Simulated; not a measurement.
Input and output of a relaxation of the atoms for Zr3Cd2 (P1, 5 atoms in the cell).

Level of theory: RPBE, default PAW files made with PBE (plane waves).

The change in words: atoms moved at random; relax: default → atoms; relax.f_tol: default → 0.03 eV/Å. Reference geometry:
```
CELL_PARAMETERS angstrom
      5.30000     0.00000     0.00000
      0.00000     6.52000     0.00000
      0.00000     0.00000     7.86000
ATOMIC_POSITIONS crystal
  Zr 0.00000 0.00000 0.50000
  Cd 0.50000 0.50000 0.50000
  Zr 0.50000 0.00000 0.00000
  Cd 0.50000 0.00000 0.50000
  Zr 0.00000 0.00000 0.00000
```

Reference input (self-consistent single point, DFT, RPBE, plane waves, default PAW files made with PBE): basis.ecutwfc = 420 eV; kpoints.mp_grid.grid = 4 4 3; hamiltonian.xc = rpbe; hamiltonian.pseudopotentials = {kind: paw} (the program's default PAW files); scf.occupations.method = cold; scf.occupations.width = 0.1 eV. This run's input differs from it in these lines:

Input:
```diff
@@ -7,7 +7,7 @@
   atoms:
-    - { symbol: Zr, position_ang: [0.00000000, 0.00000000, 3.93000000] }
-    - { symbol: Cd, position_ang: [2.65000000, 3.26000000, 3.93000000] }
-    - { symbol: Zr, position_ang: [2.65000000, 0.00000000, 0.00000000] }
-    - { symbol: Cd, position_ang: [2.65000000, 0.00000000, 3.93000000] }
-    - { symbol: Zr, position_ang: [0.00000000, 0.00000000, 0.00000000] }
+    - { symbol: Zr, position_ang: [0.03211270, 0.00483132, 3.93964422] }
+    - { symbol: Cd, position_ang: [2.63041120, 3.23997708, 3.93242088] }
+    - { symbol: Zr, position_ang: [2.62638850, 0.01624784, 0.02507340] }
+    - { symbol: Cd, position_ang: [2.66192500, 0.00569196, 3.92047368] }
+    - { symbol: Zr, position_ang: [-0.00083740, -0.00674820, -0.02761218] }
 basis:
@@ -21,2 +21,4 @@
   occupations: { method: cold, width: 0.1 }
+relax:
+  f_tol: 0.03
 output:
```

Output, abridged:

```
   [... SCF lines of the steps left out ...]
relax step   1: F+E_penalty+E_count = -29087.59176511 eV  Δ(F+E_penalty+E_count) = +0.000e0 eV  max|allowed force component| = 3.231e-1 eV/Å  Δτ_max = 0.0000 Å  (9 SCF iters, dr2 threshold 2.25e-5 eV, accepted)
relax step   2: F+E_penalty+E_count = -29087.52287392 eV  Δ(F+E_penalty+E_count) = +6.889e-2 eV  max|allowed force component| = 4.217e-1 eV/Å  Δτ_max = 0.1932 Å  (8 SCF iters, dr2 threshold 6.53e-6 eV, rejected (line search))
   [... lines left out ...]
relax step  29: F+E_penalty+E_count = -29091.64609822 eV  Δ(F+E_penalty+E_count) = -3.507e-3 eV  max|allowed force component| = 3.231e-2 eV/Å  Δτ_max = 0.0661 Å  (7 SCF iters, dr2 threshold 2.04e-6 eV, accepted)
relax step  30: F+E_penalty+E_count = -29091.64625826 eV  Δ(F+E_penalty+E_count) = -1.600e-4 eV  max|allowed force component| = 3.953e-2 eV/Å  Δτ_max = 0.0140 Å  (6 SCF iters, accepted)
relax step  31: F+E_penalty+E_count = -29091.64642149 eV  Δ(F+E_penalty+E_count) = -1.632e-4 eV  max|allowed force component| = 1.492e-3 eV/Å  Δτ_max = 0.0113 Å  (6 SCF iters, accepted)
Stability not checked (fill_not_monotonic)
Free energy (F): -29091.646421 eV
Internal energy: -29091.650760 eV  (E = F + TS)
E sigma→0 (E₀):  -29091.647868 eV
Entropy (-TS):   0.004339 eV (0.868 meV/atom)
Fermi energy:    4.085902 eV
--- Forces (eV/Å), atoms counted from 1 ---
  atom   1  Zr    -0.00030446    -0.00006475     0.00005768
  atom   2  Cd    -0.00109123    -0.00023850    -0.00001637
  atom   3  Zr     0.00013169     0.00014410     0.00070067
  atom   4  Cd     0.00146322     0.00020470    -0.00066841
  atom   5  Zr    -0.00034128    -0.00002426    -0.00005772
--- Stress (GPa, compression-positive) ---
   [... lines left out ...]
    - { symbol: Cd, position: [0.10420459197350432, 0.5000581940280143, 0.7818626114236039] }
    - { symbol: Zr, position: [0.5991213705715613, -2.834546085290048e-5, -0.228942223551314] }
    - { symbol: Cd, position: [0.5982645320833634, -9.896448304660137e-5, 0.3563930798563094] }
    - { symbol: Zr, position: [0.09923548494843644, 2.4426712524208448e-5, -0.030798092185594452] }
```

The run converged. 

Summary of the result:
- Free energy E − TS (on the zero of these files): -29091.6464 eV
- Fermi level (on the code's own zero): 4.09 eV
- Pressure: -3.61 GPa
- Largest force (vector length): 0.002 eV/Å
- Relaxation steps: 31

The starting cell comes from a database of published, mostly measured structures (it also holds non-ambient and calculated ones), without a prior relaxation at this level. At 54 Å³ per atom it is far emptier than dense Zr or Cd metal, so the entry's sites are probably incomplete or wrong: take this as a hypothetical, sparse arrangement held at a fixed cell, not as a real Zr–Cd compound. The large fall in energy shows how far the starting sites are from a minimum. For this run, on top of that: atoms moved at random. The program's pressure includes its estimate of the finite-basis (Pulay) stress.

Cost on one core of a shared machine: roughly 20 min.
